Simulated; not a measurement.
Start from ZnSiP₂ in the chalcopyrite structure (space group I-42d, No. 122; a = 5.419 Å, c = 10.539 Å). Axes: x, y, z lie along a, b, c of the conventional cell.

Computed with plane-wave PAW DFT at the PBE level (unnamed code 420 eV), no SOC.

Modification: the cell is stretched by 5.37 % along x with no lateral relaxation; the atoms relax in the strained cell.

Problem. Predict the stress tensor and what it implies for the stiffness.

Solution. Stress of the strained cell less that of the base (GPa, compression positive):
```
  -6.70    0.00    0.00
   0.00   -2.40    0.00
   0.00    0.00   -2.66
```

Then −Δσ_ii/ε with ε = 0.0537 gives secant stiffness values (nonlinear terms included at this strain): C11 ≈ 125 GPa, C12 ≈ 45 GPa and C13 ≈ 50 GPa.

As a check, the harmonic strain energy −½ V₀ Δσ:ε is 22 meV/atom; the computed energy rise is 22 meV/atom.

Stability against distortions was not tested.
